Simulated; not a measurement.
Ga on the N site in an ideal free-standing model of monolayer GaN (start: the N site; 32-site cell, 2×2×1 Γ-centred sampling), charge 0. All values below come from PBE, PAW (plane waves to 420 eV).

| Item | Value |
|---|---|
| total energy of the defect cell | -70071.2279 eV |
| total energy of the perfect cell | -66675.2954 eV |
| μ(N) in N2 molecule in a box, atoms added −1 | -384.0131 eV |
| μ(Ga) in alpha gallium, atoms added +1 | -3783.0212 eV |
| Δμ(N), N-rich | 0.000 eV |
| Δμ(Ga), N-rich | -0.172 eV |

Task: Work out the formation energy.

Result: E_f = E(defect) − E(perfect) − Σ n μ = -3395.932 − (-3399.180) = 3.25 eV.
